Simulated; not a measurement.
The reference is FeS2 (space group Pnnm, No. 58; non-magnetic).

```
FeS2
1.0
    4.43088     0.00000     0.00000
    0.00000     5.40054     0.00000
    0.00000     0.00000     3.37928
Fe S
2 4
Direct
  0.00000   0.00000   0.00000
  0.50000   0.50000   0.50000
  0.20096   0.37783   0.00000
  0.70096   0.12217   0.50000
  0.29904   0.87783   0.50000
  0.79904   0.62217   0.00000
```

Calculations: plane-wave PAW DFT at the r2SCAN level (unnamed code 500 eV), without spin-orbit coupling.

Base values:

```
Property                                                Value
-----------------------------  ------------------------------
Band gap                                              1.35 eV
Shortest interatomic distance                        221.6 pm
Smallest direct gap                                   1.66 eV
Gap character                  indirect, Γ–X (89 % along) → T
Density                                            4.93 g/cm³
```

Now apply this change: a hydrostatic pressure of 10 GPa.

Q: Estimate the effect on the band gap.

A: The band gap rises by 0.07 eV, from 1.35 eV to 1.42 eV.

Q: Estimate the effect on the shortest interatomic distance.

A: The shortest interatomic distance falls by 3.99 pm to 217.7 pm.

Q: Predict the new smallest direct gap.

A: The smallest direct gap grows by 0.09 eV to 1.75 eV.

Q: What does the calculation give for the gap character after the change?

A: The gap character becomes indirect, Γ–X (89 % along) → Y–Γ (43 % along) (base: indirect, Γ–X (89 % along) → T).

Q: Predict the new density.

A: The density goes up by 0.287 g/cm³, from 4.93 g/cm³ to 5.21 g/cm³.

Load acts through the strain it causes; cell and atoms are relaxed under it. Stability against distortions was not tested. Competing high-pressure phases were not computed. Starting moments died away, wholly or in part, for the base; another magnetic solution may exist. The final runs are not spin-polarised.
